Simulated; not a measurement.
Molecular dynamics of Si15Sb, 2090 K

System: composition Si15Sb, cell Si60Sb4, brought to this temperature after a much hotter stage, well above the melting point of silicon, so not supercooled [in the run: it was liquid; mean temperature 2016 K (target 2090 K); density 2.74 g/cm³].

Method: PBE (plane waves, PAW).

```yaml
number_of_atoms: 64
time_step: 2.0 fs; target pressure 0 GPa
sampled_time: 6.2 ps (NVE); in preparation the cell's shape was held
plane_wave_cutoff: 420 eV
k-points: one point, (1/4, 1/4, 1/4)
Fermi-Dirac width: 0.180 eV
spin: not polarised; no spin-orbit coupling
```

```yaml
mean_temperature: 2016 ± 11 K
mean_pressure: -0.30 ± 0.10 GPa
volume_per_atom: 20.6 Å³
density: 2.74 g/cm³
first peak of g(Sb-Sb): 3.32 Å, height 2.4
first minimum of g(Sb-Sb): near 3.9 Å
first peak of g(Sb-Si): 2.82 Å, height 1.8
first minimum of g(Sb-Si): near 3.5 Å
first peak of g(Si-Si): 2.47 Å, height 2.2
first minimum of g(Si-Si): near 3.4 Å
coordination of Sb (bonds up to Sb-Sb 3.94, Sb-Si 3.50 Å): 7.4 (7-fold 29 %, 8-fold 21 %, 6-fold 19 %)
coordination of Si (bonds up to Sb-Si 3.50, Si-Si 3.38 Å): 7.3 (7-fold 29 %, 8-fold 25 %, 6-fold 19 %)
Si-Si-Si angle: mean 98°, spread 33°, most frequent near 52°
Sb-Si-Si angle: mean 100°, spread 32°, broad and flat-topped, with no clear maximum
Si-Sb-Si angle: mean 97°, spread 34°, one maximum near 50° and a broad one about as high at wider angles
state: all species diffuse (liquid)
diffusion coefficient of Si (no finite-size correction): 27 × 10⁻⁵ cm²/s (± 4)
mean frequency of the atoms' velocity spectrum (diffusive motion included): 4.7 THz
```

Preparation at the same level, by Langevin dynamics: ease 0.15 ps at 1420 K; melt 0.74 ps at 2839 K, volume free at 4 GPa; cool 0.27 ps from 2839 to 2090 K (2800 K/ps); cool 0.67 ps at 2090 K, volume free; settle 1.62 ps at 2090 K, volume free; hold 0.36 ps at 2090 K. The solute's share, one atom in sixteen, is far above doping levels in devices. Atoms moved only 3.8 Å² (mean square) in the hot stage, but they started on random sites of a bcc lattice and kept diffusing afterwards. On the run's last frame a denser k-mesh moved the forces by 0.090 eV/Å rms, the static pressure by 0.08 GPa and the free energy by 7 meV/atom, which is about how far such values are converged. Warnings of the run: stress scf threshold loose, symmetry auto disabled.

The cell is small and the run short, so the averages carry size and sampling errors.
